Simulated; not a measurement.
We look at the formation energy of RuSi2 (P4₂/mnm) from the elements. Reaction: Ru (hcp) + 2 Si (diamond) → RuSi2 (P4₂/mnm). A negative value means that the right-hand side lies lower. The value is per atom of the solid.

RuSi2 (P4₂/mnm), 6 atoms in the cell; this is a structure built by hand that this text hasn't matched to a measured one; spin state with PBE: run without spin, k-point mesh 10×8×8 on the run's own vectors.
```xyz
6
Lattice="0.0000 0.0000 2.9748 5.9620 0.0000 0.0000 0.0000 5.9620 0.0000" Properties=species:S:1:pos:R:3 pbc="T T T"
Ru     0.0000     0.0000     0.0000
Ru     2.9810     2.9810     1.4874
Si     1.6668     1.6668     0.0000
Si     4.2952     4.2952     0.0000
Si     1.3142     4.6478     1.4874
Si     4.6478     1.3142     1.4874
```

Ru (hcp, P6₃/mmc), 2 atoms in the cell; spin state with PBE: run without spin, k-point mesh 30×30×14 on the run's own vectors. Conventional cell: a = b = 2.7219 Å, c = 4.2939 Å, α = β = 90.00°, γ = 120.00°.

Si (diamond, Fd-3m), 2 atoms in the cell, k-point mesh 10×10×10 on the run's own vectors. Conventional cell: a = b = c = 5.470 Å, α = β = γ = 90.00°.

Computed with an electronic-structure code (plane waves, PAW), the program's default PAW set, cutoff 420 eV, 500 eV for r2SCAN. The structures are at rest with PBE; other levels are single points on them. HSE06 runs on coarser k-point meshes, mended by the PBE difference between the two meshes. Some cells are metallic or hold partly filled levels, where a hybrid on a coarse mesh is less sure. Neutral cells; Fermi-Dirac smearing of at most 0.10 eV in the solids, energies taken to zero width. The lattices are those relaxed with PBE, so at other levels the solids can be strained, which adds to the spread. A dispersion term (D3(BJ), or D4 for r2SCAN) was computed beside these levels and is taken off wherever the name lacks it. Nuclei at rest; no vibrational terms. Cells are local rest points, mostly with their start's symmetry. The state moves with the level: RuSi2 (P4₂/mnm) is free of partly filled levels with HSE06 but metallic or partly filled with PBE.

### Question
Predict the value from r2SCAN.

### Answer
-0.18 eV/atom, for Ru (hcp) + 2 Si (diamond) → RuSi2 (P4₂/mnm).

### Question
How does the value move with the functional?

### Answer
| Method | value (eV/atom) | less r2SCAN |
|---|---|---|
| HSE06 | -0.34 | -0.16 |

The levels span 0.16 eV/atom, from HSE06 (-0.34) to r2SCAN (-0.18).

The program is an electronic-structure code.
